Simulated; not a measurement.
Base system: BAs in the zinc blende structure (space group F-43m, No. 216).

```
BAs
1.0
    0.00000     2.38395     2.38395
    2.38395     0.00000     2.38395
    2.38395     2.38395     0.00000
B As
1 1
Direct
  0.00000   0.00000   0.00000
  0.25000   0.25000   0.25000
```

Cartesian axes are those of the cell as printed.

Method: plane-wave PAW DFT at the PBEsol level (unnamed code 420 eV), scalar-relativistic without spin-orbit coupling.

Modification: the cell is compressed by 3.00 % along z with no lateral relaxation; the atoms relax in the strained cell.

Question: Predict the stress tensor and what it implies for the stiffness.

Answer: Stress of the strained cell less that of the base (GPa, compression positive):
```
   2.50    0.00    0.00
   0.00    2.50    0.00
   0.00    0.00    8.62
```

Then −Δσ_ii/ε with ε = -0.0300 gives secant stiffness values (nonlinear terms included at this strain): C33 ≈ 287 GPa, C13 ≈ 83 GPa and C23 ≈ 83 GPa.

As a check, the harmonic strain energy −½ V₀ Δσ:ε is 11 meV/atom; the computed energy rise is 11 meV/atom.

No phonon test of stability was made.
